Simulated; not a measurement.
The reference is ZnSe in the zinc blende structure (space group F-43m, No. 216; a = 5.733 Å). Axes: x, y, z lie along the cube axes.

(Cell as relaxed with PBE.)

Levels (PAW, earlier PAW set): PBE (420 eV, scalar-relativistic without spin-orbit coupling); r2SCAN (500 eV, scalar-relativistic without spin-orbit coupling).

Each level relaxes its own structure.

```json
[
 {"base": "volume per atom", "PBE": "23.55 Å³", "r2SCAN": "22.74 Å³"},
 {"base": "lattice parameter a", "PBE": "5.733 Å", "r2SCAN": "5.666 Å"},
 {"base": "band gap", "PBE": "1.15 eV", "r2SCAN": "1.86 eV"}
]
```

Now apply this change: strain tensor (xx, yy, zz, yz, xz, xy) = (+0.17, +0.67, +0.95, +0.27, −0.33, +0.32) %, atoms relaxed at fixed cell.

```json
[
 {"quantity": "shift of the gap caused by the change", "PBE": "-0.10 eV", "r2SCAN": "-0.11 eV"},
 {"quantity": "valence-band top at Γ (three highest levels, from the VBM)", "PBE": "0.00, -0.04, -0.06 eV", "r2SCAN": "0.00, -0.05, -0.06 eV"},
 {"quantity": "band gap", "PBE": "1.05 eV", "r2SCAN": "1.75 eV"},
 {"quantity": "stress (xx, yy, zz, yz, xz, xy; compression positive)", "PBE": "(-0.83, -1.00, -1.10, -0.19, 0.24, -0.23) GPa", "r2SCAN": "(-0.96, -1.15, -1.25, -0.22, 0.27, -0.26) GPa"}
]
```

PBE's band gap lies 0.70 eV below r2SCAN's. Neither level is exact; r2SCAN is the comparison here, not a measurement.

Stability against distortions was not tested.
